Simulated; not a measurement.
The reference is TiC in the rock salt structure (space group Fm-3m, No. 225; a = 4.293 Å; relaxed with 0.1 eV smearing). Axes: x, y, z lie along the cube axes.

Level of theory: PBEsol, PAW, cutoff 420 eV, no spin-orbit coupling.

One change was made to it. Results:

The energy increases by 0.294 eV/atom; the pressure goes from zero to 67.6 GPa; the band gap is still zero.

Q: Which of these changes matches the shifts?
A) uniaxial strain ε_xx = −0.83 %
B) isotropic strain −5.76 %
C) isotropic strain +1.45 %
D) isotropic strain +1.33 %

A: B, isotropic strain −5.76 %. For comparison, the energy relative to the base in the other runs: isotropic strain +1.45 % gives +15 meV/atom; uniaxial strain ε_xx = −0.83 % gives +1.2 meV/atom; isotropic strain +1.33 % gives +13 meV/atom.

No phonon test of stability was made. All final runs are without spin polarisation.
